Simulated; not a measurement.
CdS, response to strain

Take CdS in the zinc blende structure (space group F-43m, No. 216; a = 5.927 Å) as the base. Axes: x, y, z lie along the cube axes.

Strains are applied to the cell and any free atomic positions relax; under biaxial strain the out-of-plane vector relaxes too.

Method: Kohn–Sham DFT with the PBE functional, run with PAW and 420 eV plane waves, no spin-orbit coupling.

Candidates:
(a) biaxial strain +1.00 %, plane normal [001], relaxed out of plane
(b) biaxial strain +2.00 %, plane normal [001], relaxed out of plane
(c) biaxial strain +0.50 %, plane normal [001], relaxed out of plane

Task: Order them by out-of-plane strain, lowest first.

Result: (b) biaxial strain +2.00 %, plane normal [001], relaxed out of plane (-2.89 %), (a) biaxial strain +1.00 %, plane normal [001], relaxed out of plane (-1.42 %), (c) biaxial strain +0.50 %, plane normal [001], relaxed out of plane (-0.71 %)

Stability against distortions was not tested.
